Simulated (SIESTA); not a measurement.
SIESTA run on ZrS₂ (P-3m1, 3 atoms in the cell): self-consistent single point.

Level of theory: SIESTA 5.4.2 with GGA PBE with spin-orbit coupling, numerical atomic orbitals DZP, PseudoDojo PBE fully relativistic norm-conserving potentials (rewritten from UPF to PSML).

```
ZrS2
1.0
    3.76484     0.00000     0.00000
   -1.88242     3.26045     0.00000
    0.00000     0.00000     6.16130
Zr S
1 2
Cartesian
  0.00000   0.00000   0.00000
  1.88242   1.08681   4.69546
  0.00000   2.17363   1.46583
```

Reference input (self-consistent single point, DFT, GGA PBE, numerical atomic orbitals DZP, PseudoDojo PBE standard norm-conserving potentials (rewritten from UPF to PSML)): XC.functional = GGA; XC.authors = PBE; potentials = PseudoDojo PBE standard; PAO.BasisSize = DZP; PAO.EnergyShift = 0.005 Ry; MeshCutoff = 300 Ry; kgrid.MonkhorstPack = 8 8 5; OccupationFunction = FD; ElectronicTemperature = 10 K; MaxSCFIterations = 150; SCF.Mixer.Method = Pulay; SCF.Mixer.Weight = 0.2. This run's input differs from it in these lines:

```diff
@@ -1,2 +1,2 @@
-# files in the folder: Zr.psml S.psml (PseudoDojo PBE standard)
+# files in the folder: Zr.psml S.psml (PseudoDojo PBE fully relativistic)
 SystemName  ZrS2
@@ -35,2 +35,8 @@
 ElectronicTemperature        10 K
+Spin                         spin-orbit
+%block DM.InitSpin
+  1 0.00 0.00 0.00
+  2 0.00 0.00 0.00
+  3 0.00 0.00 0.00
+%endblock DM.InitSpin
```

Output (repeated stretches shortened):

```
        iscf     Eharris(eV)        E_KS(eV)     FreeEng(eV)     dDmax    Ef(eV) dHmax(eV)
   scf:    1    -1973.176463    -1979.003241    -1979.003241  0.905275 -6.038338  8.224718
     spin moment: {S} , |S| = {    0.00000    0.00000   -0.00000 }     0.00000
   scf:    2    -1982.525968    -1981.238282    -1981.238282  0.054018 -5.151408  2.776267
     spin moment: {S} , |S| = {    0.00000    0.00000    0.00000 }     0.00000
   scf:    3    -1981.665185    -1981.533798    -1981.533798  0.027511 -5.675923  0.434620
     spin moment: {S} , |S| = {   -0.00000   -0.00000   -0.00000 }     0.00000
   [... lines left out ...]
     spin moment: {S} , |S| = {    0.00000    0.00000   -0.00000 }     0.00000
   scf:    8    -1981.578607    -1981.578011    -1981.578011  0.002721 -5.445616  0.002210
     spin moment: {S} , |S| = {    0.00000    0.00000    0.00000 }     0.00000
   scf:    9    -1981.578010    -1981.578011    -1981.578011  0.000041 -5.444897  0.001157
     spin moment: {S} , |S| = {    0.00000    0.00000   -0.00000 }     0.00000
   scf:   10    -1981.578011    -1981.578011    -1981.578011  0.000010 -5.445072  0.000381
     spin moment: {S} , |S| = {   -0.00000   -0.00000   -0.00000 }     0.00000
SCF Convergence by DM+H criterion
max |DM_out - DM_in|         :     0.0000096019
max |H_out - H_in|      (eV) :     0.0003805923
SCF cycle converged after 10 iterations

Using DM_out to compute the final energy and forces

siesta: E_KS(eV) =            -1981.5780

siesta: E_KS - E_eggbox =     -1981.5780

siesta: Atomic forces (eV/Ang):
     1    0.000000   -0.000000    0.000000
     2   -0.000018    0.000010    0.361945
     3    0.000018   -0.000010   -0.361945
   Tot   -0.000000   -0.000000    0.000000
   Max    0.361945
   Res    0.170623    sqrt( Sum f_i^2 / 3N )
   Max    0.361945    constrained

Stress tensor Voigt[x,y,z,yz,xz,xy] (kbar):       50.21       50.21       23.91        0.00       -0.00        0.00
(Free)E + p*V (eV/cell)    -1983.5343
Target enthalpy (eV/cell)    -1981.5780

   [... lines left out ...]
siesta: FreeEng =     -1981.578011
   [... lines left out ...]
siesta:     0.031339    0.000002   -0.000001
siesta:     0.000002    0.031341    0.000000
siesta:    -0.000001    0.000000    0.014920

siesta: Cell volume =         75.630235 Ang**3

siesta: Pressure (static):
siesta:                Solid            Molecule  Units
siesta:          -0.00028172         -0.00033783  Ry/Bohr**3
siesta:          -0.02586672         -0.03101856  eV/Ang**3
siesta:         -41.44306011        -49.69721355  kBar
```

The run converged in 10 iterations. Against the reference run the pressure moves little (-4.12 to -4.14 GPa), the largest force hardly changes (0.368 to 0.362 eV/Å) and the gap on the mesh moves little (0.891 to 0.888 eV).

The starting cell comes from a database of computed structures (which also holds hypothetical and non-ambient phases and stackings), without a prior relaxation at this level. Its lattice was rescaled by a random factor within 2.5 % of one. Values carry the incompleteness of an atom-centred basis. With a pressure of about -4 GPa the cell is away from its equilibrium volume at this level.

Cost on one core of a shared machine: roughly 30 s.
